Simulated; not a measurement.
**A computed series for Sn: response to strain**

The reference is Sn in the diamond structure (space group Fd-3m, No. 227; a = 6.566 Å).

Strains are applied to the cell and any free atomic positions relax.

Level of theory: r2SCAN, PAW, 500 eV (spin-orbit coupling left out).

Notes on the quantities. energy relative to the base: free energy F.

| case | energy relative to the base | band gap | volume per atom |
|---|---|---|---|
| base | 0 meV/atom | zero | 35.39 Å³ |
| isotropic strain −3.00 % | +43 meV/atom | 0.06 eV | 32.30 Å³ |
| isotropic strain −2.50 % | +29 meV/atom | zero | 32.80 Å³ |
| isotropic strain −2.00 % | +18 meV/atom | zero | 33.31 Å³ |
| isotropic strain −1.50 % | (withheld) | zero | 33.82 Å³ |
| isotropic strain −1.00 % | (withheld) | zero | 34.34 Å³ |
| isotropic strain −0.50 % | +1.1 meV/atom | zero | 34.86 Å³ |

Some entries are withheld; estimate them.


- isotropic strain −1.50 %, energy relative to the base: +10 meV/atom
- isotropic strain −1.00 %, energy relative to the base: +4.5 meV/atom

Stability against distortions was not tested. The zero gap of unstrained Sn in this structure (grey tin) is real: it is a zero-gap semimetal. The small gap at −3.00 % depends on the functional and on the neglect of spin-orbit coupling.
